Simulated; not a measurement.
A structure of (SrTiO3)1/(SrZrO3)8 cubic perovskite (001) superlattice on SrZrO3 (SrZrO3 held in this type, which need not be the stable form; untilted and non-polar, as the cell's symmetry holds it, where a distortion can lie lower) off equilibrium:

```xyz
45
Lattice="4.1721 0.0000 0.0000 0.0000 4.1721 0.0000 0.0000 0.0000 37.1574" Properties=species:S:1:pos:R:3 pbc="T T T"
Sr     0.0000     0.0000     0.0000
O      2.0860     2.0860     0.0000
Ti     2.0860     2.0860     1.8904
O      2.0860     0.0000     1.8904
O      0.0000     2.0860     1.8904
Sr     0.0000     0.0000     3.7809
O      2.0860     2.0860     3.7809
Zr     2.0860     2.0860     5.8669
O      2.0860     0.0000     5.8669
O      0.0000     2.0860     5.8669
Sr     0.0000     0.0000     7.9530
O      2.0860     2.0860     7.9530
Zr     2.0860     2.0860    10.0390
O      2.0860     0.0000    10.0390
O      0.0000     2.0860    10.0390
Sr     0.0000     0.0000    12.1250
O      2.0860     2.0860    12.1250
Zr     2.0860     2.0860    14.2111
O      2.0860     0.0000    14.2111
O      0.0000     2.0860    14.2111
Sr     0.0000     0.0000    16.2971
O      2.0860     2.0860    16.2971
Zr     2.0860     2.0860    18.3831
O      2.0860     0.0000    18.3831
O      0.0000     2.0860    18.3831
Sr     0.0000     0.0000    20.4692
O      2.0860     2.0860    20.4692
Zr     2.0860     2.0860    22.5552
O      2.0860     0.0000    22.5552
O      0.0000     2.0860    22.5552
Sr     0.0000     0.0000    24.6412
O      2.0860     2.0860    24.6412
Zr     2.0860     2.0860    26.7273
O      2.0860     0.0000    26.7273
O      0.0000     2.0860    26.7273
Sr     0.0000     0.0000    28.8133
O      2.0860     2.0860    28.8133
Zr     2.0860     2.0860    30.8993
O      2.0860     0.0000    30.8993
O      0.0000     2.0860    30.8993
Sr     0.0000     0.0000    32.9854
O      2.0860     2.0860    32.9854
Zr     2.0860     2.0860    35.0714
O      2.0860     0.0000    35.0714
O      0.0000     2.0860    35.0714
```

Level of theory: PBE (plane waves to 420 eV, PAW). Spin–orbit coupling is left out; the runs are not spin-polarised. Its k-point mesh 6×6×1, Fermi–Dirac width 0.01 eV.

**Question.** What forces act on the atoms (eV/Å, in the order given), and what is the pressure?

**Answer.** 
```
atom     Fx     Fy      Fz
----  -----  -----  ------
Sr1   0.000  0.000   0.173
O2    0.000  0.000  -0.199
Ti3   0.000  0.000   0.000
O4    0.000  0.000   0.000
O5    0.000  0.000   0.000
Sr6   0.000  0.000  -0.173
O7    0.000  0.000   0.199
Zr8   0.000  0.000   0.197
O9    0.000  0.000   0.018
O10   0.000  0.000   0.018
Sr11  0.000  0.000  -0.021
O12   0.000  0.000  -0.038
Zr13  0.000  0.000   0.001
O14   0.000  0.000   0.001
O15   0.000  0.000   0.001
Sr16  0.000  0.000  -0.001
O17   0.000  0.000  -0.002
Zr18  0.000  0.000   0.000
O19   0.000  0.000   0.000
O20   0.000  0.000   0.000
Sr21  0.000  0.000   0.000
O22   0.000  0.000   0.000
Zr23  0.000  0.000   0.000
O24   0.000  0.000   0.000
O25   0.000  0.000   0.000
Sr26  0.000  0.000   0.000
O27   0.000  0.000   0.000
Zr28  0.000  0.000   0.000
O29   0.000  0.000   0.000
O30   0.000  0.000   0.000
Sr31  0.000  0.000   0.000
O32   0.000  0.000   0.000
Zr33  0.000  0.000   0.000
O34   0.000  0.000   0.000
O35   0.000  0.000   0.000
Sr36  0.000  0.000   0.001
O37   0.000  0.000   0.002
Zr38  0.000  0.000  -0.001
O39   0.000  0.000  -0.001
O40   0.000  0.000  -0.001
Sr41  0.000  0.000   0.021
O42   0.000  0.000   0.038
Zr43  0.000  0.000  -0.197
O44   0.000  0.000  -0.018
O45   0.000  0.000  -0.018
```

Pressure: -0.89 GPa.
